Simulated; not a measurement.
# AlV: pressure series

Consider AlV (space group Cmmm, No. 65; a = 3.578 Å, b = 3.892 Å, c = 4.032 Å; a cell from a computed database, its experimental status unchecked).

Cell and atoms are relaxed at each pressure.

Calculations: unnamed code, r2SCAN, PAW, cutoff 500 eV, no SOC.

Notes on the quantities. enthalpy: H = E + PV relative to the base's energy.

```json
[
 {"change": "base", "enthalpy": "–", "density": "4.61 g/cm³", "shortest interatomic distance": "4.995 bohr"},
 {"change": "pressure −2 GPa", "enthalpy": "-0.18 eV/atom", "density": "4.55 g/cm³", "shortest interatomic distance": "5.018 bohr"},
 {"change": "pressure −1 GPa", "enthalpy": "-0.09 eV/atom", "density": "4.58 g/cm³", "shortest interatomic distance": "5.006 bohr"},
 {"change": "pressure 0.9 GPa", "enthalpy": "+0.08 eV/atom", "density": "4.64 g/cm³", "shortest interatomic distance": "4.985 bohr"},
 {"change": "pressure 2.1 GPa", "enthalpy": "+0.18 eV/atom", "density": "4.67 g/cm³", "shortest interatomic distance": "4.973 bohr"},
 {"change": "pressure 4.5 GPa", "enthalpy": "+0.39 eV/atom", "density": "4.74 g/cm³", "shortest interatomic distance": "4.948 bohr"},
 {"change": "pressure 9 GPa", "enthalpy": "+0.77 eV/atom", "density": "4.86 g/cm³", "shortest interatomic distance": "4.907 bohr"},
 {"change": "pressure 15 GPa", "enthalpy": "+1.26 eV/atom", "density": "5.01 g/cm³", "shortest interatomic distance": "4.857 bohr"},
 {"change": "pressure 22.5 GPa", "enthalpy": "+1.85 eV/atom", "density": "5.18 g/cm³", "shortest interatomic distance": "4.802 bohr"},
 {"change": "pressure 30 GPa", "enthalpy": "+2.43 eV/atom", "density": "5.34 g/cm³", "shortest interatomic distance": "4.754 bohr"}
]
```

Load acts through the strain it causes; cell and atoms are relaxed under it. Stability against distortions was not tested. No other phases were tried under pressure. Seeded moments were not kept for the base. The final runs are not spin-polarised.
